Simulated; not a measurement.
Given:

```yaml
crystal:
  lattice:
    - [7.44064, -1.84750, 0.00617]
    - [7.44064, 1.84750, 0.00617]
    - [-0.56293, 0.00000, 2.88163]
  atoms:
    - { symbol: Al, position: [0.84156, 0.54427, 0.69609] }
    - { symbol: Al, position: [0.45573, 0.15844, 0.30391] }
    - { symbol: O, position: [0.73951, 0.48094, 0.11182] }
    - { symbol: O, position: [0.51906, 0.26049, 0.88818] }
    - { symbol: O, position: [0.89611, 0.03535, 0.08862] }
    - { symbol: O, position: [0.96465, 0.10389, 0.91138] }
    - { symbol: O, position: [0.92991, 0.63543, 0.28343] }
    - { symbol: O, position: [0.36457, 0.07009, 0.71657] }
```

Calculation: r2SCAN, rigid bands (plane waves, PAW, scalar-relativistic). Condition of this run: functional r2SCAN on the same cell. Cell: cell and atoms relaxed with PBEsol.

Predict the electron conductivity mass (n e² τ/σ) at 300 K, by direction if it differs.

1.58 (x), 8.0 (y), 2.3 (z) mₑ.

Predict the hole conductivity mass (n e² τ/σ) at 300 K, by direction if it differs.

1.43 (x), 1.57 (y), 10.7 (z) mₑ.

And the band gap?

2.94 eV at this level; semilocal functionals usually fall short of the measured gap.

Rigid bands, one relaxation time for all states, no polarons. Spin-orbit coupling is left out, which matters little for elements this light. The masses are for the Cartesian axes, from the diagonal of σ; in this monoclinic cell σ also has an xz term, so x and z aren't its principal axes. Geometry: cell and atoms relaxed with PBEsol.

Computed structure with no diffraction record at hand here (it may be known, metastable or hypothetical): AlO3 (C2).
